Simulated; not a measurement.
Given:

```yaml
crystal:
  lattice:
    - [0.00000, 2.74936, 2.74936]
    - [2.70924, 0.00000, 2.74936]
    - [2.70924, 2.74936, 0.00000]
  atoms:
    - { symbol: P, position: [0.25000, 0.25000, 0.25000] }
    - { symbol: Al, position: [0.00000, 0.00000, 0.00000] }
```

No spin polarisation.

All numbers come from r2SCAN, no spin-orbit coupling. Γ-centred 10×10×10 mesh, Fermi–Dirac width 0.05 eV.

Q: Predict the hole mass and smallest direct gap.

A: The hole mass is 0.22 mₑ along x, 0.53 mₑ across (at Γ) and the smallest direct gap comes out as 3.89 eV.

Load acts through the strain it causes; cell and atoms are relaxed under it. Effective masses come from finite differences of ±0.01 Å⁻¹. Beyond what the load breaks, stability against distortions was not tested. The cell was made from AlP in the zinc blende structure (space group F-43m, No. 216) by this change: uniaxial stress, 1 GPa compression along x.
